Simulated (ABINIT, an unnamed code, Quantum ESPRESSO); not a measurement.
# Code comparison for NbN (Fm-3m, 2 atoms in the cell)

Self-consistent single point.

```yaml
crystal:
  lattice:
    - [0.00000, 2.21444, 2.21444]
    - [2.21444, 0.00000, 2.21444]
    - [2.21444, 2.21444, 0.00000]
  atoms:
    - { symbol: Nb, position: [0.50000, 0.50000, 0.50000] }
    - { symbol: N, position: [0.00000, 0.00000, 0.00000] }
```

Shared settings, as the unnamed code writes them: kpoints.mp_grid.grid = 13 13 13; magnetization.spin_orbit = true; scf.occupations.method = gaussian; scf.occupations.width = 0.05 eV. Potentials and cutoffs stand in the table.

```
code                                                                                                       model  pressure (GPa)   cutoff
----------------  ----------------------------------------------------------------------------------------------  --------------  -------
Quantum ESPRESSO  PBE, spin-orbit coupling, PseudoDojo fully relativistic norm-conserving (PBE) pseudopotentials           -1.13    85 Ry
unnamed                                                                  PBE with spin-orbit coupling, PAW files           -1.91  default
ABINIT             PBE, spin-orbit coupling, norm-conserving pseudopotentials (PseudoDojo nc-fr-04 PBE standard)           -1.14    84 Ry
```

The spread over the programs that give each value: pressure within 0.78 GPa.

The unnamed code's pressure is given at a fixed set of plane waves, as the other plane-wave codes print theirs; with its correction for the finite basis it is -1.66 GPa (the shift of 0.25 GPa shows how far the cutoff is from converged).

The starting cell comes from a database of computed structures (which also holds hypothetical and non-ambient phases and stackings), without a prior relaxation at this level. Its lattice was rescaled by a random factor within 2.5 % of one.

Left out of this page: Elk and FLEUR (not drawn, or without a comparable value).

Keys are those of the unnamed code.
